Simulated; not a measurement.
## PBE-D3(BJ) against r2SCAN+rVV10: BN, holes 5.0×10^21 cm⁻³

Start from BN (space group P6_3/mmc, No. 194; a = 2.506 Å, c = 6.615 Å; layered, stacked along the Cartesian z axis).

(Cell as relaxed with PBE-D3(BJ).)

Levels (PAW): PBE-D3(BJ) (420 eV, no spin-orbit coupling); r2SCAN+rVV10 (500 eV, spin-orbit coupling left out).

Each level relaxes its own structure.

```csv
base,PBE-D3(BJ),r2SCAN+rVV10
volume per atom,9.00 Å³,8.83 Å³
lattice parameter a,2.506 Å,2.501 Å
band gap,4.24 eV,4.73 eV
```

Perturbation: holes 5.0×10^21 cm⁻³, on a uniform background at fixed cell.

| quantity | PBE-D3(BJ) | r2SCAN+rVV10 |
|---|---|---|
| gap character | indirect, k = (0.296, 0.296, 0) in the run's primitive reciprocal basis → M | (withheld) |
| shift of the gap caused by the change | +0.18 eV | (withheld) |
| Fermi level relative to the doped band's edge (positive inside the band; to 0.05 eV) | +0.20 eV | (withheld) |
| gap between the host's bands | 4.42 eV | (withheld) |

**Question.** What does r2SCAN+rVV10 give?

**Answer.** 
- gap character, r2SCAN+rVV10: indirect, k = (0.296, 0.296, 0) in the run's primitive reciprocal basis → M
- shift of the gap caused by the change, r2SCAN+rVV10: +0.16 eV
- Fermi level relative to the doped band's edge (positive inside the band; to 0.05 eV), r2SCAN+rVV10: +0.20 eV
- gap between the host's bands, r2SCAN+rVV10: 4.89 eV

PBE-D3(BJ)'s gap between the host's bands lies 0.476 eV below r2SCAN+rVV10's; the two agree on the gap character and Fermi level from band edge. Neither level is exact; r2SCAN+rVV10 is the comparison here, not a measurement.

Carriers are added with a uniform compensating background; total energy and stress of such cells depend on the potential's zero and are not compared; many-body gap narrowing is missing at this level. Whether these cells are dynamically stable was not tested.
